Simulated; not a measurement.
We consider Ni(OH)2 (P-3m1, No. 164; cell taken from a computed entry), described by PBE (PAW).

Run with plane-wave cutoff 500 eV, spin-polarised start, scalar-relativistic PAW data made under PBE.

Computed at the level's own relaxed cell.

Estimate the volume per atom, equilibrium lattice constant a and c axis length that the calculation returns.


volume per atom: 8.17 Å³/atom
equilibrium lattice constant a: 3.174 Å
c axis length: 4.681 Å

Note: the magnetic order was assumed, not searched for or taken from measurement; the relaxation could not lower the start's symmetry, so the cell can be a saddle point above a distorted one.

Static lattice: no zero-point or thermal effects.
